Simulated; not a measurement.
# MoSe2, stacking variants

The reference is MoSe2 in the 2H-MoS2 type structure (space group P6_3/mmc, No. 194; a = 3.2278 Å, c = 12.3469 Å; layered, stacked along the Cartesian z axis).

Each stacking is fully relaxed; a/√3 is a third of the long diagonal of a hexagonal layer's cell, and shifts in brackets are in units of the in-plane vectors.

Levels (PAW): PBEsol-D3(BJ) (420 eV, no SOC); r2SCAN (500 eV, without spin-orbit coupling); HSE06 (420 eV, no SOC).

Band gaps by level, all at the geometries relaxed with PBEsol-D3(BJ):

```tsv
case	PBEsol-D3(BJ)	r2SCAN	HSE06
base	0.54 eV	0.69 eV	1.02 eV
two layers a cell, second turned by 180° and shifted by a/√3 one way, start P6_3/mmc	1.02 eV	1.17 eV	1.58 eV
two layers a cell, second shifted by a/√3 one way, start P-6m2	0.53 eV	0.67 eV	1.00 eV
one layer a cell, next layer not shifted, start P-6m2	1.05 eV	1.20 eV	1.61 eV
one layer a cell, next layer shifted by a/√3 one way, start R3m	0.54 eV	0.68 eV	1.01 eV
```

Single points use the geometry relaxed with PBEsol-D3(BJ). HSE06 gaps are upper bounds (no full band path). Whether these cells are dynamically stable was not tested.
